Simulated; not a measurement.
Start of a relaxation of (Ru,Os) alloy cell Os3Ru (hexagonal close-packed start), prepared with a machine-learned potential:

```xyz
32
Lattice="1.3778 -7.1616 -4.3337 -1.3775 7.1610 -4.3326 6.8910 2.3880 4.3331" Properties=species:S:1:pos:R:3 pbc="T T T"
Os     1.3926    -0.8009    -3.2685
Os     0.0065     1.5867    -3.2454
Ru     1.3740    -5.5712    -3.2525
Os     2.7531     6.3823    -3.2413
Os     2.7563     1.5923    -3.2364
Os     2.7565     1.5759     1.0663
Os     1.3742     3.9610    -3.2658
Os     2.7420    -3.1896    -3.2326
Os     0.0078     6.3680    -3.2369
Os     6.8890    -0.7763     1.0808
Ru     5.5112     1.5944     1.0913
Ru     4.1343     3.9770    -3.2497
Os     4.1389     3.9863     1.0875
Ru     4.1299    -0.7991    -3.2506
Os     5.5102     6.3833     1.0828
Ru     5.5121     1.5990    -3.2565
Os     2.7668    -1.5952    -1.0734
Os     1.3659     0.7784    -1.0880
Ru     1.3835     0.7998    -5.4137
Os     4.1381     5.5772    -1.0902
Os     4.1489     0.8029    -1.0945
Ru     4.1308     0.8005    -5.4078
Os     2.7602     3.1905    -1.0684
Os     4.1485    -3.9907    -1.0999
Os     2.7702    -1.6106    -5.4259
Os    -0.0168     3.1669    -5.4166
Ru     6.8997     0.8050     3.2505
Os     5.5100     3.1805    -1.0747
Os     6.8882    -3.9793    -1.0868
Os     5.5113    -1.5841    -1.0752
Os     1.3691    -3.9875    -5.4134
Os     6.8755     0.8140    -1.0937
```

Level of theory: PBE (plane waves to 420 eV, PAW). Spin–orbit coupling is left out; the runs are not spin-polarised. Its k-point mesh 5×5×5, Fermi–Dirac width 0.05 eV.

Held fixed: nothing of the cell; free forces relaxed under 0.03 eV/Å.

Problem. What does it relax into, and how much energy is released?

Solution. The energy falls by 0.070 eV, and the end has space group P1.

```xyz
32
Lattice="1.3707 -7.1333 -4.3356 -1.3708 7.1330 -4.3350 6.8628 2.3797 4.3354" Properties=species:S:1:pos:R:3 pbc="T T T"
Os     1.3744    -0.7974    -3.2549
Os    -0.0031     1.5810    -3.2477
Ru     1.3690    -5.5519    -3.2563
Os     2.7458     6.3501    -3.2473
Os     2.7466     1.5827    -3.2471
Os     2.7455     1.5772     1.0796
Os     1.3689     3.9584    -3.2553
Os     2.7369    -3.1713    -3.2472
Os     0.0035     6.3389    -3.2489
Os     6.8604    -0.7839     1.0840
Ru     5.4898     1.5904     1.0784
Ru     4.1213     3.9622    -3.2536
Os     4.1242     3.9649     1.0866
Ru     4.1146    -0.7861    -3.2533
Os     5.4894     6.3476     1.0829
Ru     5.4889     1.5922    -3.2464
Os     2.7483    -1.5850    -1.0802
Os     1.3710     0.7863    -1.0868
Ru     1.3727     0.7912    -5.4141
Os     4.1193     5.5516    -1.0869
Os     4.1218     0.7985    -1.0859
Ru     4.1203     0.8004    -5.4181
Os     2.7501     3.1687    -1.0784
Os     4.1207    -3.9692    -1.0894
Os     2.7489    -1.5874    -5.4222
Os    -0.0057     3.1637    -5.4207
Ru     6.8603     0.8011     3.2557
Os     5.4929     3.1718    -1.0797
Os     6.8624    -3.9641    -1.0873
Os     5.4886    -1.5818    -1.0800
Os     1.3677    -3.9674    -5.4175
Os     6.8599     0.8020    -1.0889
```
